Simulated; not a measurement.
System: L1₂ (Cu3Au-type) Ni3Si. Method: PBE (plane waves, PAW).

Run with plane-wave cutoff 520 eV, 18×18×18 k mesh, Fermi–Dirac smearing of width 0.0207 eV (chosen automatically), no spin polarisation, scalar-relativistic PAW data made under PBE.

Computed at the level's own relaxed cell.

```
Ni3Si
1.0
    3.50628     0.00000     0.00000
    0.00000     3.50628     0.00000
    0.00000     0.00000     3.50628
Si Ni
1 3
Direct
  0.00000   0.00000   0.00000
  0.00000   0.50000   0.50000
  0.50000   0.00000   0.50000
  0.50000   0.50000   0.00000
```

### Question
Give the elastic tensor (Voigt notation, GPa, ions relaxed, in the Cartesian axes of the cell as printed).

### Answer

```
  312.4   164.1   164.1     0.0     0.0     0.0
  164.1   312.4   164.1     0.0     0.0     0.0
  164.1   164.1   312.4     0.0     0.0     0.0
    0.0     0.0     0.0   130.6     0.0     0.0
    0.0     0.0     0.0     0.0   130.6     0.0
    0.0     0.0     0.0     0.0     0.0   130.6
```

Computed values are for the static lattice.

The program is a quantum-chemistry and plane-wave code.
